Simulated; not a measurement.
Element substitutions in MoSe2

Start from MoSe2 in the 2H-MoS2 type structure (space group P6_3/mmc, No. 194; a = 3.2277 Å, c = 12.3457 Å; layered, stacked along the Cartesian z axis).

Each row replaces one element on all its sites; cell and atoms are relaxed.

Computed with PBEsol-D3(BJ), no spin-orbit coupling, earlier PAW set.

```tsv
case	band gap	lattice parameter a
base	0.54 eV	3.228 Å
Mo → B	zero	3.176 Å
Se → S	0.52 eV	3.109 Å
Se → Ge	zero	2.797 Å
```

No phonon test of stability was made. As relaxed here, BSe2 and MoGe2 are hypothetical phases, not in the database extracts checked. The final runs are not spin-polarised. MoGe2 changed shape or symmetry markedly on relaxing and may have left the parent's structure type.
